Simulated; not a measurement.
These are PBE (plane waves to 420 eV, PAW) values and carry that method's errors.

Planar average of the electrostatic potential across the slab, in eV from the Fermi level, for NH2 on the 1x1 (111) surface of fcc Ag, one in a 2x2 cell, started at the site 'bridge Ag-Ag (span 2.9 Å)':

(z (Å), V (eV)): (5.30, 4.46); (5.59, 4.46); (5.89, 4.46); (6.18, 4.45); (6.48, 4.45); (6.77, 4.43); (7.07, 4.40); (7.36, 4.35); (7.66, 4.22); (7.95, 3.96); (8.24, 3.40); (8.54, 2.19); (8.83, -0.98); (9.13, -6.19); (9.42, -10.52); (9.72, -11.94); (10.01, -9.92); (10.31, -5.31); (10.60, -0.58); (10.89, 0.99); (11.19, -1.05); (11.48, -5.95); (11.78, -10.38); (12.07, -12.07); (12.37, -10.31); (12.66, -5.83); (12.96, -0.94); (13.25, 0.99); (13.54, -0.78); (13.84, -5.59); (14.13, -10.12); (14.43, -12.01); (14.72, -10.47); (15.02, -6.13); (15.31, -1.21); (15.61, 0.94); (15.90, -0.60); (16.19, -5.04); (16.49, -9.59); (16.78, -11.73); (17.08, -10.51); (17.37, -6.44); (17.67, -1.47); (17.96, 1.48); (18.26, 1.59); (18.55, 1.14); (18.84, 1.31); (19.14, 1.49); (19.43, 2.55); (19.73, 3.45); (20.02, 3.70); (20.32, 3.80); (20.61, 3.84); (20.91, 3.85); (21.20, 3.86); (21.49, 3.86); (21.79, 3.86); (22.08, 3.86); (22.38, 3.86); (22.67, 3.86); (22.97, 3.86); (23.26, 3.86); (23.56, 3.86)

Slab: 19 atoms, 7.1 Å thick at the start under the adsorbate (thin: gaps and levels are the slab's own); k 6x6x1, smearing 0.1 eV, dipole-corrected; 8 atoms held, the rest relaxed; held to the start's symmetry, so lower structures may exist; spin-polarised, no spin-orbit, no U, no dispersion correction. The starting moment vanished. At the end it is bonded to 2 Ag. In PBE it is, or lies within 0.03 eV of, the lowest of the starts that converged.

Q: The surface cell has an area of 29.81 Å². What dipole along the normal does the step between the two vacuum levels imply?

A: the top vacuum level lies 0.60 eV below the bottom one; p = −ε₀ A ΔV (ε₀ = 0.005526 e/(V·Å)) gives 0.10 e·Å a cell.
